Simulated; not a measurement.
ZnS under load (space group I-4m2), r2SCAN with spin-orbit coupling, rigid bands run with an electronic-structure code. Condition of this run: uniaxial stress along [001] of -3 GPa (compression positive) (the target of the relaxation). Band gap 2.62 eV, N_c = 2.33e18 cm⁻³ and N_v = 2.60e19 cm⁻³ at 300 K, conductivity masses along x (a = (0.00, 2.63, 2.80) Å; b = (2.63, 0.00, 2.80) Å; c = (2.63, 2.63, 0.00) Å) of 0.206 mₑ (electrons) and 0.620 mₑ (holes). Take k_BT = 0.02585 eV.

What thermal injection velocity √(2k_BT/πm) limits a ballistic channel along the direction named?

1.19e7 cm/s for electrons and 6.83e6 cm/s for holes, a ratio of √(m_h/m_e) = 1.73, for dilute carriers.

A film of it is 8 nm thick, with its normal along the direction named. Estimate the confinement energies in an infinite well.

ħ²π²/(2m t²) = 0.376 eV·nm²/(m/mₑ × t²) gives 28.5 meV for electrons and 9.48 meV for holes, so the gap would widen to about 2.66 eV. Finite barriers and nonparabolic bands lower this, and with several valleys or bands the heaviest mass along the normal sets the lowest level, not this average.

Find the intrinsic carrier density and the intrinsic Fermi level.

n_i = √(N_c N_v) exp(−E_g/2k_BT) = 7.78e18 × exp(−50.67) = 7.7e-4 cm⁻³. The level lies (k_BT/2) ln(N_v/N_c) = 31 meV from mid-gap (positive towards the conduction band). Each 0.1 eV added to the gap lowers n_i by a factor of 6.9.

Rigid bands with the computed gap; masses take one relaxation time for all states. Geometry: cell and atoms relaxed with PBEsol.
